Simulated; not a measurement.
# One system, several functionals: GaN (wurtzite), prismatic {10-10} plane, cut in the gap of 1.86 Å between GaN and GaN layers, slip along <0001>

Plane waves (420 eV; r2SCAN 500 eV), PAW. Every level runs on PBE's geometry and lattice, references too; where a level's own lattice differs, its energies carry a bias. One fault in a tilted cell, atoms relaxed along the normal alone, height held. The relaxation kept the symmetry of its start, so a lower minimum of less symmetry isn't excluded. Γ-centred 8×5×2 mesh, Fermi-Dirac smearing of 0.05 eV. Scalar-relativistic, no spin-orbit coupling.

```csv
level,"highest fault energy of the shifts 1/6, 1/3, 1/2 and 2/3 (J/m²)",pressure of the bulk reference at PBE's lattice (GPa),cost of a single point against PBEsol's (rough)
LDA,___,-11.0,0.9
PBEsol,___,___,1
PBE,4.08,0.0,like PBEsol
r2SCAN,4.21,-6.1,2
```

Q: Some entries are withheld; supply them.

A: 
- LDA, highest fault energy of the shifts 1/6, 1/3, 1/2 and 2/3 (J/m²): 3.81
- PBEsol, highest fault energy of the shifts 1/6, 1/3, 1/2 and 2/3 (J/m²): 3.95
- PBEsol, pressure of the bulk reference at PBE's lattice (GPa): -5.9
